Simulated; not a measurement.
Surface energy of the (210) surface of rock-salt TaN (a high-symmetry phase, unstable at 0 K and held by its symmetry) in its 1x1 cell (cut with top plane N + Ta, bottom plane N + Ta), outermost plane spacing 0.99 Å in the ideal cut, worked from total energies, which count from the potentials' own zero.

Calculation: PBE (plane waves to 420 eV, PAW).

Set-up: 22 atoms, N11Ta11, 9.9 Å thick at the start (thin: gaps and levels are the slab's own); mesh 9x8x1; 0.1 eV smearing; dipole correction on; all atoms relaxed; held to the part of the start's symmetry that mesh and held atoms allow; no spin, no spin-orbit, no U.

```tsv
quantity	value
slab, N11Ta11	-113493.2708 eV
bulk cell, NTa, on the slab's in-plane mesh	-10317.9199 eV
area of one face	21.814 Å²
```

Q: What surface energy follows, as the mean over the slab's two faces?

A: the slab holds N = 11 bulk cells, so E(slab) − N·E(bulk) = 3.849 eV. Divided by 2A = 43.63 Å² this is 88.2 meV/Å², and with 1 eV/Å² = 16.02 J/m², γ = 1.41 J/m².
